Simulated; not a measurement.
Thickness series in TaS2

The parent structure is TaS2 in the CdI2 type structure (space group P-3m1, No. 164; a = 3.366 Å, c = 5.954 Å; layered, stacked along the Cartesian z axis).

Free-standing slabs (3 atom(s) a layer) normal to the stacking axis with 15 Å of vacuum; in-plane cell relaxed.

Calculations: DFT with r2SCAN+rVV10, PAW potentials and a 500 eV plane-wave cutoff, no spin-orbit coupling.

Notes on the quantities. excess energy per area of both faces: slab less bulk energy over the cell's area: twice a surface energy; uncertain by up to 0.2 J/m².

```json
[
 {"change": "base", "excess energy per area of both faces": "–", "shortest interatomic distance": "2.467 Å", "in-plane lattice parameter a": "3.366 Å", "thickness between the outermost nuclei": "–"},
 {"change": "1 layer", "excess energy per area of both faces": "0.37 J/m²", "shortest interatomic distance": "2.467 Å", "in-plane lattice parameter a": "3.369 Å", "thickness between the outermost nuclei": "3.04 Å"},
 {"change": "2 layers", "excess energy per area of both faces": "0.4 J/m²", "shortest interatomic distance": "2.466 Å", "in-plane lattice parameter a": "3.368 Å", "thickness between the outermost nuclei": "9.01 Å"},
 {"change": "3 layers", "excess energy per area of both faces": "0.4 J/m²", "shortest interatomic distance": "2.466 Å", "in-plane lattice parameter a": "3.368 Å", "thickness between the outermost nuclei": "14.97 Å"},
 {"change": "4 layers", "excess energy per area of both faces": "0.4 J/m²", "shortest interatomic distance": "2.466 Å", "in-plane lattice parameter a": "3.367 Å", "thickness between the outermost nuclei": "20.92 Å"}
]
```

The excess energy carries the mismatch between the slab's and the bulk's meshes. Whether these cells are dynamically stable was not tested. All final runs are without spin polarisation. An odd electron count without spin: TaS2.
